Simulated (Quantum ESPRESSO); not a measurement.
Input and output of a self-consistent single point for Li2O (Fm-3m, 3 atoms in the cell) (Quantum ESPRESSO).

Computed with PBE, SSSP 1.1.2 efficiency (PBE) pseudopotentials (plane waves; Quantum ESPRESSO 7.5).

The change in words: lattice scaled by 0.98. Reference geometry:
```xyz
3
Lattice="-2.3088 0.0000 2.3088 0.0000 2.3088 2.3088 -2.3088 2.3088 0.0000" Properties=species:S:1:pos:R:3 pbc="T T T"
Li    -1.1544     1.1544     1.1544
Li    -3.4633     3.4633     3.4633
O      0.0000     0.0000     0.0000
```

Reference input (self-consistent single point, DFT, PBE, plane waves, SSSP 1.1.2 efficiency (PBE) pseudopotentials): ecutwfc = 55 Ry; ecutrho = 440 Ry; occupations = smearing; smearing = fd; degauss = 0.000734986 Ry; potentials = {Li: li_pbe_v1.4.uspp.F.UPF, O: O.pbe-n-kjpaw_psl.0.1.UPF}; K_POINTS = automatic 12 12 12 0 0 0; conv_thr = 1e-10 Ry. This run's input differs from it in these lines:

```diff
@@ -10,3 +10,3 @@
  ibrav = 2
- celldm(1) = 8.72616943
+ celldm(1) = 8.55164566
  nat = 3
@@ -26,4 +26,4 @@
 ATOMIC_POSITIONS angstrom
-Li   -1.15442250    1.15442250    1.15442250
-Li   -3.46326750    3.46326750    3.46326750
+Li   -1.13133400    1.13133400    1.13133400
+Li   -3.39400200    3.39400200    3.39400200
 O     0.00000000    0.00000000    0.00000000
```

Output (repeated stretches shortened):

```
     Self-consistent Calculation

     iteration #  1     ecut=    55.00 Ry     beta= 0.70

     Threshold (ethr) on eigenvalues was too large:
     Diagonalizing with lowered threshold

     total energy              =     -70.86449436 Ry
     estimated scf accuracy    <       0.09811015 Ry

     iteration #  2     ecut=    55.00 Ry     beta= 0.70

     total energy              =     -70.86499089 Ry
     estimated scf accuracy    <       0.01691693 Ry

     iteration #  3     ecut=    55.00 Ry     beta= 0.70

     total energy              =     -70.86938281 Ry
     estimated scf accuracy    <       0.01145713 Ry

   [... 6 blocks of this kind left out ...]

     iteration # 10     ecut=    55.00 Ry     beta= 0.70

     total energy              =     -70.87155975 Ry
     estimated scf accuracy    <       0.00000002 Ry

     iteration # 11     ecut=    55.00 Ry     beta= 0.70
     End of self-consistent calculation

     the Fermi energy is     4.2306 ev

!    total energy              =     -70.87155975 Ry
     estimated scf accuracy    <          3.6E-11 Ry
     smearing contrib. (-TS)   =       0.00000000 Ry
     internal energy E=F+TS    =     -70.87155975 Ry

     convergence has been achieved in  11 iterations

     Forces acting on atoms (cartesian axes, Ry/au):

     atom    1 type  1   force =     0.00000000    0.00000000   -0.00000000
   [... zero for the other atoms too ...]

     Total force =     0.000000     Total SCF correction =     0.000000

          total   stress  (Ry/bohr**3)                   (kbar)     P=       57.73
   0.00039244  -0.00000000   0.00000000           57.73       -0.00        0.00
  -0.00000000   0.00039244  -0.00000000           -0.00       57.73       -0.00
   0.00000000  -0.00000000   0.00039244            0.00       -0.00       57.73

   JOB DONE.
```

The run converged in 11 iterations. Against the reference run the free energy rises by 9.1 meV/atom, the pressure goes from 0.27 to 5.77 GPa and the gap on the mesh goes from 4.989 to 5.107 eV.

The starting cell has typed, rounded lattice constants, without a prior relaxation at this level. Its lattice was rescaled by a random factor within 2.5 % of one. For this run, on top of that: lattice scaled by 0.98. With a pressure of about 6 GPa the cell is away from its equilibrium volume at this level.
